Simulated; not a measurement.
## Defect calculation: Cl_O in rutile GeO2

Level of theory: PBE, PAW (plane waves to 420 eV). The supercell holds 72 host sites (2×2×3 repeats of the unit cell), with a 2×2×2 shifted k-point sampling for the final energies. Site at the start: the O site. Energies of charged states are corrected for periodic images (point charge plus alignment at distant sites). Dielectric constants: PBE linear response of the host. These values are not converged in cell size to better than tenths of an eV.  Spin–orbit coupling is left out. Each state is the lowest found from its start.

| charge | moment (μB) | largest move off a lattice site (Å) | image correction with alignment (eV) |
|---|---|---|---|
| +1 | not spin-polarised | 0.37 | 0.33 |
| 0* | quenched | 0.37 | – |
| −1* | not spin-polarised | 0.37 | – |

* At this level the carrier isn't localised at the defect: at charge 0 electrons occupy the conduction band; at charge −1 electrons occupy the conduction band. Such a state is shallow or no state of the defect, and this cell gives it no level.

Starting moments that weren't kept: charge 0 began with 1 μB and ended with 0.0.

Flagged in the runs: a doubtful potential alignment, a host whose relaxation on this sampling wasn't shown to rest, a strain field that reaches the edge of the cell.

All states together cost very roughly 60 core-minutes.
